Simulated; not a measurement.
Output of an unnamed-code run (abridged):

```
WARN the atoms were moved onto the symmetric positions of the space group found under crystal.symmetry.tolerance 1.0e-5 (fractional …
WARN dft: RAYON_NUM_THREADS=1 ignored (pool sized by the plan → 1); use --threads N
Pseudopotentials: kind: paw
Pseudopotential: Ba, paw, valence charge 10
Pseudopotential: F, paw, valence charge 7
Crystal: 9 atoms, lattice volume = 379.253 Å³
Basis set: ecut = 420 eV, 7463 PW (Γ), exchange–correlation on 60×60×320 points (8 copies of the dense FFT grid, shifted against one another)
Bands: 45, of which v1, the nominal top of the filled ones, is band 36 counted from 1 (35 counted from 0)
Symmetry: 12 space group operations
Space group: P-3m1 (ITA 164), of the structure as read, at distance tolerance 7.2e-5 Å
k-points: 7 of 36
Initial density: superposition of atomic densities (neutral atoms: chi_scale 0, normalization atom)
Initial wavefunctions: pseudopotential atomic-orbital guess
Eigensolver: davidson
Functional: x = pbe(κ = 0.804, μ = 0.2195149727645171), c = pbe(β = 0.06672455060314922)
SCF iter   1: F=—  HF=-22723.122685 eV  |F-HF|=—  |Δ(HF+E_count)|=         —  Δρ=6.98e-2  dr2=1.97e1  ethr=3.10e-3  ⟨swp⟩=10.7  Hψ=1775  notcnv=0
all-band conjugate gradients solve this SCF's bands
preconditioner: auto → Resta (q_TF=auto, 2.068 Å⁻¹)
SCF iter   2: F=—  HF=-22717.683065 eV  |F-HF|=—  |Δ(HF+E_count)|=    5.44e0  Δρ=3.98e-2  dr2=2.54e0  ethr=3.10e-3  ⟨swp⟩=3.9  Hψ=777  notcnv=0  defer=35
SCF iter   3: F=—  HF=-22717.173253 eV  |F-HF|=—  |Δ(HF+E_count)|=   5.10e-1  Δρ=1.03e-2  dr2=5.36e-1  ethr=3.10e-3  ⟨swp⟩=2.4  Hψ=571  notcnv=0  defer=35
SCF iter   4: F=—  HF=-22717.159991 eV  |F-HF|=—  |Δ(HF+E_count)|=   1.33e-2  Δρ=4.00e-3  dr2=4.26e-2  ethr=7.44e-4  ⟨swp⟩=4.4  Hψ=491  notcnv=0  defer=31
SCF iter   5: F=—  HF=-22717.155832 eV  |F-HF|=—  |Δ(HF+E_count)|=   4.16e-3  Δρ=1.24e-3  dr2=4.89e-3  ethr=5.91e-5  ⟨swp⟩=3.6  Hψ=561  notcnv=0  defer=33
SCF iter   6: F=—  HF=-22717.155734 eV  |F-HF|=—  |Δ(HF+E_count)|=   9.81e-5  Δρ=3.71e-4  dr2=4.04e-4  ethr=6.79e-6  ⟨swp⟩=4.3  Hψ=674  notcnv=0  defer=31
SCF iter   7: F=—  HF=-22717.155820 eV  |F-HF|=—  |Δ(HF+E_count)|=   8.63e-5  Δρ=1.06e-4  dr2=3.54e-5  ethr=5.61e-7  ⟨swp⟩=2.1  Hψ=446  notcnv=0  defer=31
SCF iter   8: F=—  HF=-22717.156168 eV  |F-HF|=—  |Δ(HF+E_count)|=   3.47e-4  Δρ=4.98e-5  dr2=5.68e-6  ethr=4.92e-8  ⟨swp⟩=2.0  Hψ=515  notcnv=0  defer=31
SCF iter   9: F=—  HF=-22717.156167 eV  |F-HF|=—  |Δ(HF+E_count)|=   9.61e-7  Δρ=9.12e-6  dr2=3.06e-7  ethr=7.88e-9  ⟨swp⟩=2.0  Hψ=515  notcnv=0  defer=31
SCF iter  10: F=-22717.156167 eV  HF=-22717.156167 eV  |F-HF|=4.13e-9  |Δ(HF+E_count)|=   4.14e-8  Δρ=1.47e-6  dr2=5.26e-9  ethr=1.39e-10  ⟨swp⟩=20.7  Hψ=1972  notcnv=0
SCF 1 converged in 10 iterations: F = -22717.156167 eV  dr2 = 5.26e-9
SCF converged after 10 iterations
Free energy (F): -22717.156167 eV
Harris-Foulkes:  -22717.156167 eV  (|F-HF|=4.13e-9)
Internal energy: -22717.156167 eV  (E = F + TS)
E sigma→0 (E₀):  -22717.156167 eV
Fermi energy:    0.782125 eV
--- Per-component energies (eV) ---
  E_band       = -716.539535
  E_kinetic    = 1667.103071
  E_local      = -36749.931289  (includes V_loc(G=0)·N_el)
  E_nonlocal   = 801.513822
  E_hartree    = 17554.666259
  E_xc         = -1061.741194
  E_vxc        = -983.126436  (∫ρ·V_xc dr)
  E_paw        = -16814.497344  (= ΣΔE_a)
  E_vpaw       = -561.435450  (= ΣTr[D̂ρ^β])
  E_aug_tail   = 0.004178  (compensation charges beyond the density's cutoff)
  E_ewald      = 11885.726331
  E_smearing   = -0.000000  (= −TS)
  E_closure    = -0.000000  (closes the sum)
  Σ components = -22717.156167   (vs F -22717.156167, Δ=0.00e0)
--- Forces (eV/Å), atoms counted from 1 ---
  atom   1  Ba    -0.00000000    -0.00000000    -0.28708819
  atom   2  Ba     0.00000000    -0.00000000     0.00000000
  atom   3  Ba    -0.00000000     0.00000000     0.28708819
  atom   4  F     -0.00000000     0.00000000     0.12724240
  atom   5  F     -0.00000000    -0.00000000     0.08465381
  atom   6  F      0.00000000     0.00000000    -0.09295471
  atom   7  F      0.00000000    -0.00000000     0.09295471
  atom   8  F     -0.00000000     0.00000000    -0.08465381
  atom   9  F      0.00000000    -0.00000000    -0.12724240
  max |Σ_I F_I| component: 1.45e-18 eV/Å
--- Stress (GPa, compression-positive) ---
       -0.128999       0.000000       0.000000
       -0.000000      -0.128999      -0.000000
        0.000000      -0.000000       0.264771
  P = ⅓ Tr σ = 0.0023 GPa (0.023 kbar)
  The stress holds the Pulay correction. Without it, at fixed plane waves, as pw.x and ABINIT print it: P = -0.1146 GPa
--- Band table (eV; the first three rows and the last of 7) ---
  k-point 0: bands = ["-25.7184", "-25.6632", "-25.5476", "-21.8743", "-21.7578", "-21.6712", "-21.6575", "-20.9728", "-20.9724", "-10.7680", "-10.7497", "-10.6852", "-10.6852", "-10.6297", "-10.6297", "-10.5948", "-10.5671", "-10.5671", "-4.1401", [...]
  k-point 1: bands = ["-25.6758", "-25.6293", "-25.5185", "-21.8781", "-21.8121", "-21.7054", "-21.6879", "-21.0043", "-21.0042", "-10.8102", "-10.7888", "-10.7460", "-10.6804", "-10.6785", "-10.6583", "-10.6108", "-10.6103", "-10.5389", "-4.0226", [...]
  k-point 2: bands = ["-25.5834", "-25.5590", "-25.4616", "-21.9432", "-21.8639", "-21.7831", "-21.7556", "-21.0636", "-21.0632", "-10.9121", "-10.8694", "-10.8595", "-10.7778", "-10.7358", "-10.6977", "-10.6717", "-10.5858", "-10.4680", "-3.9311", [...]
  k-point 6: bands = ["-25.5043", "-25.5043", "-25.4240", "-21.9440", "-21.9440", "-21.8474", "-21.8032", "-21.1149", "-21.1149", "-10.9091", "-10.9091", "-10.8417", "-10.7921", "-10.7921", "-10.7401", "-10.6524", "-10.6524", "-10.6306", "-3.8767", [...]
```

The structure:

```xyz
9
Lattice="4.3709 0.0000 0.0000 2.1855 3.7853 0.0000 0.0000 0.0000 22.9221" Properties=species:S:1:pos:R:3 pbc="T T T"
Ba     0.0000     0.0000     7.8922
Ba     2.1855     1.2618    11.4610
Ba     4.3709     2.5235    15.0299
F      4.3709     2.5235     7.0000
F      2.1855     1.2618     8.7844
F      0.0000     0.0000    10.5688
F      4.3709     2.5235    12.3532
F      2.1855     1.2618    14.1377
F      0.0000     0.0000    15.9221
```

Problem. What input produced this log?

Solution. Other spellings and defaults could give the same log, and not every line can be read from it. The input that was run (DFT, PBE, plane waves, PAW files):

Unnamed-code input:
```yaml
crystal:
  lattice:
    - [4.37091000, 0.00000000, 0.00000000]
    - [2.18545500, 3.78531900, 0.00000000]
    - [0.00000000, 0.00000000, 22.92211100]
  atoms:
    - { symbol: Ba, position: [0.00000000, 0.00000000, 0.34430500] }
    - { symbol: Ba, position: [0.33333300, 0.33333300, 0.49999800] }
    - { symbol: Ba, position: [0.66666700, 0.66666700, 0.65569500] }
    - { symbol: F, position: [0.66666700, 0.66666700, 0.30538200] }
    - { symbol: F, position: [0.33333300, 0.33333300, 0.38322900] }
    - { symbol: F, position: [0.00000000, 0.00000000, 0.46107500] }
    - { symbol: F, position: [0.66666700, 0.66666700, 0.53892100] }
    - { symbol: F, position: [0.33333300, 0.33333300, 0.61677100] }
    - { symbol: F, position: [0.00000000, 0.00000000, 0.69461800] }
basis:
  ecutwfc: 420.0 eV
kpoints:
  mp_grid: { grid: [6, 6, 1] }
hamiltonian:
  xc: pbe
  pseudopotentials: { paw: { folder: ./paw }, kind: paw }
scf:
  occupations: { method: fermi_dirac, width: 0.01 eV }
output:
  forces: true
  eigenvalues: true
  stress: true
```

The starting cell has typed, rounded lattice constants, without a prior relaxation at this level. The slab is cut from that crystal, and its faces are unrelaxed. Its lattice was rescaled by up to half a per cent. Spin polarisation is off, which suits this closed-shell, stoichiometric slab; a gap of a slab can lie between surface states.

The unnamed code is a quantum-chemistry and plane-wave program.
